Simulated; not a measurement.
The reference is AgCl in the rock salt structure (space group Fm-3m, No. 225; a = 5.447 Å). Axes: x, y, z lie along the cube axes.

Method: PBEsol (plane waves to 420 eV, PAW, without spin-orbit coupling).

A first run, uniaxial strain ε_zz = +0.98 %, gives secant values C11 ≈ 72 GPa and C12 ≈ 45 GPa from its stress. A second run applies biaxial strain +1.49 %, plane normal [001], relaxed out of plane.

Question: What does linear elasticity predict for −ε⊥/ε∥ in the second run, and what does the run give?

Answer: Linear elasticity: 2 C12/C11 = 1.25. The run gives 1.14; any difference comes from nonlinear terms at these strains and numerical noise.

Whether these cells are dynamically stable was not tested.

The program is a first-principles code.
